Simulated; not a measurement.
Electronic density of states of amorphous Hf18O36Ag, density 8.93 g/cm³, on a 2×2×2 Γ-centred mesh with a Gaussian width of 0.1 eV; energies count from the Fermi level, whose place inside the gap is arbitrary. Cell and mesh are small, so fine structure isn't converged. Calculation: PBE, scalar-relativistic without spin-orbit coupling (plane waves to 420 eV, PAW). Sampling: a 2×2×2 Γ-centred mesh; Fermi-Dirac width 0.02 eV; collinear spin, started from a total moment of 1 μB (at the end a net moment of 1.0 μB). In the spin-polarised cell the level spacing at the Fermi energy can part levels of unlike spin. So small a spacing is near the bands' dispersion over the mesh, so it is a value of this cell and mesh.

A CHGNet melt-quench gave the starting glass, which DFT then relaxed. O atoms were pushed apart under 1.9 Å during the dynamics, to hinder bonds among them. The hot cell started wider than the set density and was brought back towards it in steps. It is the lowest in DFT energy of 2 quenches. It is a model cell: composition and starting density were chosen by hand, and all elements were melted together. No dispersion term was used. Its density started from a set value of 9.04 and ended at 8.93 g/cm³. Cooling (nominally 380 K/ps over its main leg) ran many orders faster than in experiment, which tends to leave more defects and strain. One small periodic cell is one sample of the glass; other quenches scatter about these values. The volume was free in the relaxation, at fixed shape. Stress components on the final sampling reach 1.4 GPa. On a 2×2×2 Γ-centred mesh force components of up to 0.20 eV/Å stay, since the relaxation ran on the zone centre alone.

(E - EF (eV), states/(eV atom)): (-12.00, 0.00); (-11.90, 0.00); (-11.80, 0.00); (-11.70, 0.00); (-11.60, 0.00); (-11.50, 0.00); (-11.40, 0.00); (-11.30, 0.00); (-11.20, 0.00); (-11.10, 0.00); (-11.00, 0.00); (-10.90, 0.00); (-10.80, 0.00); (-10.70, 0.00); (-10.60, 0.00); (-10.50, 0.00); (-10.40, 0.00); (-10.30, 0.00); (-10.20, 0.00); (-10.10, 0.00); (-10.00, 0.00); (-9.90, 0.00); (-9.80, 0.00); (-9.70, 0.00); (-9.60, 0.00); (-9.50, 0.00); (-9.40, 0.00); (-9.30, 0.00); (-9.20, 0.00); (-9.10, 0.00); (-9.00, 0.00); (-8.90, 0.00); (-8.80, 0.00); (-8.70, 0.00); (-8.60, 0.00); (-8.50, 0.00); (-8.40, 0.00); (-8.30, 0.00); (-8.20, 0.03); (-8.10, 0.12); (-8.00, 0.15); (-7.90, 0.11); (-7.80, 0.22); (-7.70, 0.43); (-7.60, 0.57); (-7.50, 0.66); (-7.40, 0.74); (-7.30, 0.70); (-7.20, 0.69); (-7.10, 0.76); (-7.00, 0.82); (-6.90, 0.83); (-6.80, 0.90); (-6.70, 0.94); (-6.60, 0.94); (-6.50, 0.87); (-6.40, 0.82); (-6.30, 0.87); (-6.20, 0.89); (-6.10, 0.85); (-6.00, 0.82); (-5.90, 0.82); (-5.80, 0.81); (-5.70, 0.85); (-5.60, 0.91); (-5.50, 0.82); (-5.40, 0.82); (-5.30, 0.89); (-5.20, 0.87); (-5.10, 0.85); (-5.00, 0.87); (-4.90, 0.85); (-4.80, 0.90); (-4.70, 0.97); (-4.60, 0.93); (-4.50, 0.88); (-4.40, 0.92); (-4.30, 0.97); (-4.20, 1.04); (-4.10, 1.10); (-4.00, 1.06); (-3.90, 0.98); (-3.80, 0.99); (-3.70, 1.00); (-3.60, 0.89); (-3.50, 0.79); (-3.40, 0.74); (-3.30, 0.68); (-3.20, 0.56); (-3.10, 0.48); (-3.00, 0.39); (-2.90, 0.36); (-2.80, 0.27); (-2.70, 0.09); (-2.60, 0.01); (-2.50, 0.00); (-2.40, 0.00); (-2.30, 0.00); (-2.20, 0.00); (-2.10, 0.00); (-2.00, 0.00); (-1.90, 0.00); (-1.80, 0.00); (-1.70, 0.00); (-1.60, 0.00); (-1.50, 0.00); (-1.40, 0.00); (-1.30, 0.00); (-1.20, 0.00); (-1.10, 0.00); (-1.00, 0.00); (-0.90, 0.00); (-0.80, 0.00); (-0.70, 0.00); (-0.60, 0.00); (-0.50, 0.00); (-0.40, 0.01); (-0.30, 0.04); (-0.20, 0.07); (-0.10, 0.04); (0.00, 0.01); (0.10, 0.01); (0.20, 0.03); (0.30, 0.06); (0.40, 0.05); (0.50, 0.02); (0.60, 0.00); (0.70, 0.00); (0.80, 0.00); (0.90, 0.00); (1.00, 0.02); (1.10, 0.12); (1.20, 0.27); (1.30, 0.36); (1.40, 0.43); (1.50, 0.51); (1.60, 0.56); (1.70, 0.57); (1.80, 0.56); (1.90, 0.66); (2.00, 0.75); (2.10, 0.68); (2.20, 0.66); (2.30, 0.69); (2.40, 0.68); (2.50, 0.72); (2.60, 0.77); (2.70, 0.79); (2.80, 0.75); (2.90, 0.74); (3.00, 0.72); (3.10, 0.73); (3.20, 0.77); (3.30, 0.78); (3.40, 0.75); (3.50, 0.67); (3.60, 0.70); (3.70, 0.74); (3.80, 0.63); (3.90, 0.47); (4.00, 0.43)

The level spacing at the Fermi energy on this mesh is 0.22 eV; the broadening fills part of it in the curve.
